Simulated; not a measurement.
Al2O3: response to strain

Start from Al2O3 in the corundum structure (space group R-3c, No. 167; a = 4.774 Å, c = 13.015 Å (hexagonal axes)).

Strains are applied to the cell and any free atomic positions relax.

Level of theory: PBEsol, PAW, cutoff 420 eV, without spin-orbit coupling.

Notes on the quantities. pressure: mean of the normal stresses, compression positive.

```json
[
 {"isotropic strain (%)": "0", "pressure (GPa)": "0.0"},
 {"isotropic strain (%)": "0.75", "pressure (GPa)": "-5.2"},
 {"isotropic strain (%)": "1.5", "pressure (GPa)": "?"},
 {"isotropic strain (%)": "2.25", "pressure (GPa)": "-14.1"},
 {"isotropic strain (%)": "3", "pressure (GPa)": "-18.0"}
]
```

Question: Fit P = P₀ − Bδ + Cδ² with δ = (1 + ε)³ − 1 to the rows shown and predict the withheld row.

Answer: Least squares on the printed values gives P₀ = 0.0 GPa, B = 237 GPa (at held cell shape), C = 464 GPa (largest residual 0.0 GPa); this predicts -9.9 GPa, and the run gives -9.9 GPa, in agreement.

No phonon test of stability was made.
